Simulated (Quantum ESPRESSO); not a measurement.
Quantum ESPRESSO 7.5, DFT, PBE, plane waves, PseudoDojo 0.5 standard norm-conserving PBE (local tails restored to the Coulomb form): unreconstructed Si(100) slab of 6 layers, 1x1, atoms displaced (Si6), unrelaxed, 6 atoms. Basis and mesh were picked for this test and aren't claimed converged.

```yaml
cell: 3.84, 3.84, 30.79 Å; 90, 90, 90°
distance_to_the_nearest_atom: 2.30 to 2.38 Å
task: scf
k mesh: 6×6×1
ecutwfc: 36 Ry
ecutrho: 144 Ry
occupations: smearing
smearing: mv
degauss: 0.02 Ry
conv_thr: 6e-09 Ry
tprnfor: true
tstress: false
k-point pools (-nk): 8
diagonalization: david (default)
k-points computed: 20
bands: 16
electrons: 24
G-vectors of the density: 89319
FFT grid: 27×27×225
```

One run each.

All on 8 ranks. Base settings, kept where nothing else is said: mixing_mode = plain (default), mixing_beta = 0.7 (default), mixing_ndim = 8 (default). The settings tried:
- mixing_mode = local-TF, mixing_beta = 0.2
- mixing_mode = TF, mixing_beta = 0.4
- mixing_mode = local-TF
- mixing_beta = 0.1
- mixing_ndim = 2
- mixing_mode = local-TF, mixing_beta = 0.1
- mixing_beta = 0.2
- mixing_beta = 0.4
- mixing_mode = TF, mixing_beta = 0.1
- mixing_mode = TF, mixing_beta = 1
- mixing_ndim = 16
- mixing_mode = TF, mixing_beta = 0.2
- mixing_mode = TF
- mixing_beta = 1
- mixing_ndim = 4
- the base settings
- mixing_mode = local-TF, mixing_beta = 0.4

**Question.** Name the extremes by SCF iterations: fewest, most, and any that don't converge.

**Answer.** Fewest SCF iterations, with those close behind: the base settings (13); mixing_beta = 0.4 (14); mixing_ndim = 4 (14); mixing_ndim = 16 (14); mixing_beta = 1 (15); mixing_mode = local-TF (15); mixing_beta = 0.2 (16). Most among those that reach the base run's result: mixing_mode = TF, mixing_beta = 0.2 (59). No convergence: mixing_mode = TF, mixing_beta = 0.1 (not converged after the 100 iterations allowed).

```json
[
 {"setting": "the base settings", "SCF iterations": "13", "end": "converged"},
 {"setting": "mixing_beta = 0.4", "SCF iterations": "14", "end": "converged"},
 {"setting": "mixing_ndim = 4", "SCF iterations": "14", "end": "converged"},
 {"setting": "mixing_ndim = 16", "SCF iterations": "14", "end": "converged"},
 {"setting": "mixing_beta = 1", "SCF iterations": "15", "end": "converged"},
 {"setting": "mixing_mode = local-TF", "SCF iterations": "15", "end": "converged"},
 {"setting": "mixing_beta = 0.2", "SCF iterations": "16", "end": "converged"},
 {"setting": "mixing_mode = local-TF, mixing_beta = 0.4", "SCF iterations": "18", "end": "converged"},
 {"setting": "mixing_mode = local-TF, mixing_beta = 0.2", "SCF iterations": "21", "end": "converged"},
 {"setting": "mixing_beta = 0.1", "SCF iterations": "24", "end": "converged"},
 {"setting": "mixing_mode = TF, mixing_beta = 1", "SCF iterations": "27", "end": "converged"},
 {"setting": "mixing_ndim = 2", "SCF iterations": "30", "end": "converged"},
 {"setting": "mixing_mode = local-TF, mixing_beta = 0.1", "SCF iterations": "31", "end": "converged"},
 {"setting": "mixing_mode = TF, mixing_beta = 0.4", "SCF iterations": "36", "end": "converged"},
 {"setting": "mixing_mode = TF", "SCF iterations": "37", "end": "converged"},
 {"setting": "mixing_mode = TF, mixing_beta = 0.2", "SCF iterations": "59", "end": "converged"},
 {"setting": "mixing_mode = TF, mixing_beta = 0.1", "SCF iterations": "100", "end": "not converged"}
]
```
